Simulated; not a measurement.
A 48-atom cell of Ag on the S site in monolayer 1H WS2, charge 0, off equilibrium (a step of a relaxation). All values below come from PBE, PAW (plane waves to 420 eV). 3×3×1 Γ-centred k-points, spin-polarised from a moment of 1 μB. The relaxation began from host sites, with small random moves.

```
48
Lattice="12.750 0.000 0.000 -6.375 11.041 0.000 0.000 0.000 20.000" Properties=species:S:1:pos:R:3 pbc="T T T"
W     -0.044     1.908     9.966
Ag     1.589     0.888    11.722
S      1.621     0.933     8.450
W     -1.584     4.601    10.003
S      0.032     3.652    11.586
S     -0.004     3.686     8.414
W     -3.189     7.352     9.997
S     -1.588     6.439    11.572
S     -1.597     6.440     8.433
W     -4.759    10.072     9.973
S     -3.155     9.196    11.555
S     -3.192     9.193     8.424
W      3.213     1.851     9.962
S      4.800     0.931    11.547
S      4.784     0.919     8.420
W      1.591     4.590    10.000
S      3.191     3.698    11.601
S      3.193     3.684     8.427
W     -0.002     7.357    10.002
S      1.591     6.436    11.567
S      1.594     6.434     8.432
W     -1.593    10.124     9.995
S     -0.004     9.201    11.571
S     -0.001     9.196     8.431
W      6.375     1.842     9.994
S      7.973     0.919    11.570
S      7.968     0.925     8.425
W      4.784     4.600    10.001
S      6.374     3.675    11.569
S      6.375     3.681     8.422
W      3.185     7.356    10.001
S      4.777     6.441    11.573
S      4.782     6.446     8.433
W      1.591    10.124     9.998
S      3.185     9.194    11.569
S      3.185     9.197     8.432
W      9.558     1.843     9.999
S     11.156     0.888    11.563
S     11.151     0.925     8.425
W      7.965     4.598    10.000
S      9.564     3.684    11.575
S      9.566     3.684     8.435
W      6.377     7.369    10.005
S      7.967     6.434    11.571
S      7.960     6.439     8.430
W      4.786    10.123    10.000
S      6.369     9.226    11.605
S      6.369     9.203     8.424
```

Task: Which atoms (counted from 1) feel the largest forces, and how much energy is released by the end of this relaxation?

Result: 
| atom | Fx | Fy | Fz | size (eV/Å) |
|---|---|---|---|---|
| Ag2 | -0.07 | 0.25 | 3.06 | 3.07 |
| W10 | 0.22 | -0.63 | -0.96 | 1.17 |
| W1 | -0.03 | -0.27 | -0.87 | 0.91 |
| W13 | 0.53 | 0.45 | -0.03 | 0.70 |
| S17 | -0.15 | -0.39 | -0.46 | 0.62 |
| S3 | -0.54 | -0.20 | 0.03 | 0.58 |
Relaxation lowers the energy by 0.63 eV.
